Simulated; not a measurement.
## (SrTiO3)4/(LaAlO3)4 cubic perovskite (001) superlattice on SrTiO3 (LaAlO3 held in this type, which need not be the stable form; untilted, as the cell's symmetry holds it, where a distortion can lie lower)

A (001) superlattice of 4 unit cells of SrTiO3 and 4 of LaAlO3 (both in the cubic perovskite type), in-plane lattice that of SrTiO3; the cell holds Sr4O24Ti4La4Al4 (LaAlO3 held in this type, which need not be the stable form; untilted, as the cell's symmetry holds it, where a distortion can lie lower). Offsets are the edge of LaAlO3 less that of SrTiO3. The two interfaces are unlike and polar (TiO2/LaO and AlO2/SrO), so the layers carry fields and the one offset given stands for the pair, not for either interface alone. The band edges are those of bulk cells without the polar displacements that the SrTiO3 layers show here.

Values marked by level come from PBE (plane waves to 420 eV, PAW); HSE06 (plane waves to 420 eV, PAW). Geometries and values that name no level are of the first. No spin–orbit coupling; the runs are not spin-polarised. Its k-point mesh 9×9×2, Fermi–Dirac width 0.05 eV. HSE06 ran on meshes of its own (5×5×5); its edges and gaps are taken over the mesh and over extra points off it, mostly where PBE has its edges.

The period is 30.83 Å and the in-plane lattice vector comes out as 3.936 Å. The strain of bulk LaAlO3 held on this lattice, in plane and along the normal comes out as +3.26 %, then -2.28 % and the slope of the mean potential energy in SrTiO3 is -1.5 MV/cm × e. The slope of the mean potential energy in LaAlO3 is +4.2 MV/cm × e and the valence offset, LaAlO3 less SrTiO3 (PBE) comes out as +0.35 eV. The conduction offset, LaAlO3 less SrTiO3 (PBE) is +1.43 eV and the alignment (PBE) is type II (staggered). The valence offset, LaAlO3 less SrTiO3 (HSE06 edges on the PBE line-up) is +0.36 eV. The conduction offset, LaAlO3 less SrTiO3 (HSE06 edges on the PBE line-up) comes out as +1.30 eV and the alignment (HSE06 edges on the PBE line-up) is type II (staggered).

```yaml
crystal:
  lattice:
    - [3.93647, 0.00000, 0.00000]
    - [0.00000, 3.93647, 0.00000]
    - [0.00000, 0.00000, 30.82979]
  atoms:
    - { symbol: Sr, position: [0.00000, 0.00000, 0.99615] }
    - { symbol: O, position: [0.50000, 0.50000, 0.99990] }
    - { symbol: Ti, position: [0.50000, 0.50000, 0.05973] }
    - { symbol: O, position: [0.50000, 0.00000, 0.06482] }
    - { symbol: O, position: [0.00000, 0.50000, 0.06482] }
    - { symbol: Sr, position: [0.00000, 0.00000, 0.12455] }
    - { symbol: O, position: [0.50000, 0.50000, 0.12938] }
    - { symbol: Ti, position: [0.50000, 0.50000, 0.18915] }
    - { symbol: O, position: [0.50000, 0.00000, 0.19401] }
    - { symbol: O, position: [0.00000, 0.50000, 0.19401] }
    - { symbol: Sr, position: [0.00000, 0.00000, 0.25366] }
    - { symbol: O, position: [0.50000, 0.50000, 0.25876] }
    - { symbol: Ti, position: [0.50000, 0.50000, 0.31866] }
    - { symbol: O, position: [0.50000, 0.00000, 0.32334] }
    - { symbol: O, position: [0.00000, 0.50000, 0.32334] }
    - { symbol: Sr, position: [0.00000, 0.00000, 0.38219] }
    - { symbol: O, position: [0.50000, 0.50000, 0.38814] }
    - { symbol: Ti, position: [0.50000, 0.50000, 0.44887] }
    - { symbol: O, position: [0.50000, 0.00000, 0.45334] }
    - { symbol: O, position: [0.00000, 0.50000, 0.45334] }
    - { symbol: La, position: [0.00000, 0.00000, 0.51512] }
    - { symbol: O, position: [0.50000, 0.50000, 0.51386] }
    - { symbol: Al, position: [0.50000, 0.50000, 0.57482] }
    - { symbol: O, position: [0.50000, 0.00000, 0.57330] }
    - { symbol: O, position: [0.00000, 0.50000, 0.57330] }
    - { symbol: La, position: [0.00000, 0.00000, 0.63685] }
    - { symbol: O, position: [0.50000, 0.50000, 0.63459] }
    - { symbol: Al, position: [0.50000, 0.50000, 0.69555] }
    - { symbol: O, position: [0.50000, 0.00000, 0.69437] }
    - { symbol: O, position: [0.00000, 0.50000, 0.69437] }
    - { symbol: La, position: [0.00000, 0.00000, 0.75797] }
    - { symbol: O, position: [0.50000, 0.50000, 0.75551] }
    - { symbol: Al, position: [0.50000, 0.50000, 0.81645] }
    - { symbol: O, position: [0.50000, 0.00000, 0.81538] }
    - { symbol: O, position: [0.00000, 0.50000, 0.81538] }
    - { symbol: La, position: [0.00000, 0.00000, 0.87912] }
    - { symbol: O, position: [0.50000, 0.50000, 0.87646] }
    - { symbol: Al, position: [0.50000, 0.50000, 0.93697] }
    - { symbol: O, position: [0.50000, 0.00000, 0.93648] }
    - { symbol: O, position: [0.00000, 0.50000, 0.93648] }
```
